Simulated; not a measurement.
Ga vacancy + 2 H in wurtzite GaN (start: the Ga site; 2 H on the vacancy's neighbours; 96-site cell, 2×2×2 shifted sampling). The numbers are results of PBE, PAW (plane waves to 420 eV), not measurements. Total energies of the localised charge states, counted from that of charge 0, and their image corrections (point charge with alignment); the host's valence-band maximum lies at 9.259 eV on the cells' energy zero and its gap is 1.71 eV.

```json
[
 {"charge": "0", "moment (μB)": "1.0", "E − E(first) (eV)": "0.000", "correction (eV)": "0.003"},
 {"charge": "−1", "moment (μB)": "not spin-polarised", "E − E(first) (eV)": "9.497", "correction (eV)": "0.369"}
]
```

**Question.** Derive the transition levels above the valence-band maximum and say which of them are thermodynamic.

**Answer.** A level is the Fermi energy at which two charges have equal formation energy: ε(q/q′) = [E(q′) + corr(q′) − E(q) − corr(q)] / (q − q′) − E_VBM.
ε(0/−1) = [(9.497 + 0.369) − (0.000 + 0.003)] / 1 − 9.259 = 0.60 eV
Thermodynamic levels at least 0.1 eV inside the gap: (0/−1) at 0.60 eV. They hold to tenths of an eV in this cell. Only the charges listed were compared. At charge +1 the carrier sat in host band states, shallow at most. The geometries come from one start. Flagged in the runs: a host whose relaxation on this sampling wasn't shown to rest.
